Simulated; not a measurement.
**A computed series for Mg2Si: pressure series**

Base system: Mg2Si (space group Fm-3m, No. 225; a = 6.340 Å).

Cell and atoms are relaxed at each pressure.

Method: r2SCAN, PAW, cutoff 500 eV, spin-orbit coupling left out, earlier PAW set.

```csv
variant,band gap,lattice parameter a
base,0.45 eV,11.980 bohr
pressure −2 GPa,0.49 eV,12.130 bohr
pressure −1 GPa,0.47 eV,12.053 bohr
pressure 3 GPa,0.40 eV,11.794 bohr
pressure 7 GPa,0.33 eV,11.591 bohr
pressure 15 GPa,0.21 eV,11.279 bohr
pressure 30 GPa,zero,[?]
pressure 50 GPa,zero,10.491 bohr
pressure 75 GPa,zero,10.155 bohr
pressure 100 GPa,zero,9.898 bohr
```

Q: Complete the table.

A: 
- pressure 30 GPa, lattice parameter a: 10.869 bohr

A case with no gap was solved on a k-mesh chosen for an insulator, which is coarse for it. Load acts through the strain it causes; cell and atoms are relaxed under it. Whether these cells are dynamically stable was not tested. Competing high-pressure phases were not computed. All final runs are without spin polarisation. Gaps under 0.05 eV, about the width of the smearing, are given as zero. The zero or small gap of Mg2Si under pressure 15 GPa, Mg2Si under pressure 30 GPa and Mg2Si under pressure 50 GPa can change with the level of theory.
